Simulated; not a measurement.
Unnamed-code run on Pb (Fm-3m, 1 atom in the cell): self-consistent single point.

Level of theory: PBE, harder PAW files (source: dft) (plane waves; the unnamed code).

```yaml
crystal:
  lattice:
    - [0.00000, 2.48353, 2.48353]
    - [2.48353, 0.00000, 2.48353]
    - [2.48353, 2.48353, 0.00000]
  atoms:
    - { symbol: Pb, position: [0.00000, 0.00000, 0.00000] }
```

Reference input (self-consistent single point, DFT, PBE, plane waves, harder PAW files (source: dft)): basis.ecutwfc = 580 eV; kpoints.mp_grid.grid = 8 8 8; hamiltonian.xc = pbe; hamiltonian.pseudopotentials = {kind: paw, source: dft}; scf.occupations.method = cold; scf.occupations.width = 0.2 eV. This run's input differs from it in these lines:

Unnamed-code input:
```diff
@@ -16,3 +16,3 @@
 scf:
-  occupations: { method: cold, width: 0.2 eV }
+  occupations: { method: cold, width: 0.1 eV }
 output:
```

Output (repeated stretches shortened):

```
SCF iter   1: F=—  HF=-15293.099813 eV  |F-HF|=—  |Δ(HF+E_count)|=         —  Δρ=8.36e-3  dr2=3.31e-2  ethr=3.10e-3  ⟨swp⟩=4.3  Hψ=2096  notcnv=0
all-band conjugate gradients solve this SCF's bands
preconditioner: auto → none
SCF iter   2: F=—  HF=-15293.088763 eV  |F-HF|=—  |Δ(HF+E_count)|=   1.11e-2  S|Δr|=    0.00e0  Δρ=3.49e-3  dr2=2.39e-3  ethr=1.51e-4  ⟨swp⟩=2.1  Hψ=964  notcnv=0  defer=7
SCF iter   3: F=—  HF=-15293.088533 eV  |F-HF|=—  |Δ(HF+E_count)|=   2.29e-4  S|Δr|=    0.00e0  Δρ=1.19e-3  dr2=3.65e-4  ethr=1.08e-5  ⟨swp⟩=1.9  Hψ=638  notcnv=0  defer=7
SCF iter   4: F=—  HF=-15293.088568 eV  |F-HF|=—  |Δ(HF+E_count)|=   3.44e-5  S|Δr|=    0.00e0  Δρ=1.29e-4  dr2=2.28e-6  ethr=1.66e-6  ⟨swp⟩=2.0  Hψ=651  notcnv=0  defer=7
SCF iter   5: F=—  HF=-15293.088571 eV  |F-HF|=—  |Δ(HF+E_count)|=   3.05e-6  S|Δr|=    0.00e0  Δρ=6.73e-6  dr2=9.39e-9  ethr=4.55e-10  ⟨swp⟩=8.1  Hψ=2207  notcnv=0
SCF iter   6: F=-15293.088571 eV  HF=-15293.088571 eV  |F-HF|=1.00e-10  |Δ(HF+E_count)|=   1.24e-9  S|Δr|=    0.00e0  Δρ=7.45e-7  dr2=4.54e-11  ethr=4.27e-11  ⟨swp⟩=2.0  Hψ=1438  notcnv=0
SCF 1 converged in 6 iterations: F = -15293.088571 eV  dr2 = 4.54e-11
Stability not checked (fill_not_monotonic)
Free energy (F): -15293.088571 eV
Internal energy: -15293.090007 eV  (E = F + TS)
E sigma→0 (E₀):  -15293.089049 eV
Entropy (-TS):   0.001436 eV (1.436 meV/atom)
Fermi energy:    12.918380 eV
--- Forces (eV/Å), atoms counted from 1 ---
  atom   1  Pb     0.00000000    -0.00000000     0.00000000
--- Stress (GPa, compression-positive) ---
        2.105255      -0.000000       0.000000
        0.000000       2.105255      -0.000000
       -0.000000       0.000000       2.105255
  P = ⅓ Tr σ = 2.1053 GPa (21.053 kbar)
  The stress holds the Pulay correction. Without it, at fixed plane waves, as pw.x and ABINIT print it: P = 2.1045 GPa
```

The run converged in 6 iterations. Against the reference run the free energy drops by 1.7 meV/atom and the pressure goes from 1.99 to 2.11 GPa.

The starting cell comes from a database of computed structures (which also holds hypothetical and non-ambient phases and stackings), without a prior relaxation at this level. Its lattice was rescaled by a random factor within 2.5 % of one. The unnamed code's pressure includes its estimate of the finite-basis (Pulay) stress.
